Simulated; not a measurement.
Ge2Sb2Te5: response to strain

Take Ge2Sb2Te5 (space group P-3m1, No. 164; a = 4.294 Å, c = 17.636 Å) as the base. Axes: x lies along a and z along c of the hexagonal cell.

Strains are applied to the cell and any free atomic positions relax; under biaxial strain the out-of-plane vector relaxes too.

Method: PBE (PAW; 420 eV plane waves; spin-orbit coupling left out), earlier PAW set.

**Question.** Only one of these has a direct gap. Which?
(A) uniaxial strain ε_xx = −0.59 %
(B) biaxial strain −0.89 %, plane normal [001], relaxed out of plane
(C) biaxial strain +2.15 %, plane normal [001], relaxed out of plane

**Answer.** C, biaxial strain +2.15 %, plane normal [001], relaxed out of plane. Computed: biaxial strain +2.15 %, plane normal [001], relaxed out of plane: direct at Γ; biaxial strain −0.89 %, plane normal [001], relaxed out of plane: indirect, Γ → K–Γ (88 % along); uniaxial strain ε_xx = −0.59 %: indirect, Γ → Γ–C (12 % along)

With Sb and Te present, leaving out spin-orbit coupling can change the band edges. Whether these cells are dynamically stable was not tested. Labels are those of the standard path for the cell's own space group.
